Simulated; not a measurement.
```yaml
crystal:
  lattice:
    - [3.28543, 0.00000, 0.00000]
    - [-1.64272, 2.84527, 0.00000]
    - [0.00000, 0.00000, 12.81769]
  atoms:
    - { symbol: Se, position: [0.66667, 0.33333, 0.11974] }
    - { symbol: Mo, position: [0.00000, 0.00000, 0.25000] }
    - { symbol: Se, position: [0.66667, 0.33333, 0.38026] }
    - { symbol: Se, position: [0.33333, 0.66667, 0.61974] }
    - { symbol: Mo, position: [0.00000, 0.00000, 0.75000] }
    - { symbol: Se, position: [0.33333, 0.66667, 0.88026] }
```

No spin polarisation.

Level of theory: Kohn–Sham DFT with the PBE-D3(BJ) functional, run with PAW and 420 eV plane waves, without spin-orbit coupling, earlier PAW set. k-mesh 12×12×3 (Γ-centred); smearing 0.05 eV (Fermi–Dirac).

Problem. Estimate the band gap.

Solution. 0.81 eV.

Problem. Predict the width of the top valence band.

Solution. 1.30 eV.

Stability against distortions was not tested. The cell was made from MoSe₂ in the 2H-MoS2 type structure (space group P6_3/mmc, No. 194; layered, stacked along the Cartesian z axis) by this change: the layers are restacked (two layers a cell, second turned by 180° and shifted by a/√3 the other way, start P6_3/mmc; a/√3 is a third of the long diagonal of a hexagonal layer's cell, and shifts in brackets are in units of the in-plane vectors) and relaxed.
